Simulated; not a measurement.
The band gap in a series of structures.

Cell A: GaAs (zinc blende, F-43m), 2 atoms in the cell, k-point mesh 10×10×10 on the run's own vectors.
```
CELL_PARAMETERS angstrom
      0.00000     2.87303     2.87303
      2.87303     0.00000     2.87303
      2.87303     2.87303     0.00000
ATOMIC_POSITIONS crystal
  Ga 0.00000 0.00000 0.00000
  As 0.75000 0.75000 0.75000
```

Cell B: AlAs (zinc blende, F-43m), 2 atoms in the cell, k-point mesh 10×10×10 on the run's own vectors.
```yaml
crystal:
  lattice:
    - [0.00000, 2.86372, 2.86372]
    - [2.86372, 0.00000, 2.86372]
    - [2.86372, 2.86372, 0.00000]
  atoms:
    - { symbol: Al, position: [0.00000, 0.00000, 0.00000] }
    - { symbol: As, position: [0.75000, 0.75000, 0.75000] }
```

Plane-wave PAW calculations with the program, its PAW set soft_1, cutoff 500 eV. The structures are at rest with PBE; other levels are single points on them. Neutral cells; Fermi-Dirac smearing of at most 0.05 eV in the solids, energies taken to zero width. The lattices are those relaxed with PBE, so at other levels the solids can be strained. Spin-orbit coupling is left out. A dispersion term ran beside these levels; it doesn't touch the electrons. Gaps are highest filled to lowest empty Kohn-Sham level on the run's k-point mesh, states of defects and surfaces included; edges off the mesh make the true gap smaller, and under 0.08 eV counts as none.

### Question
Predict the band gap (eV) of each cell with r2SCAN.

### Answer
```
cell           r2SCAN
----  ---------------
A       0.63 (direct)
B     1.85 (indirect)
```

With r2SCAN the value of B exceeds that of A by 1.22 eV.
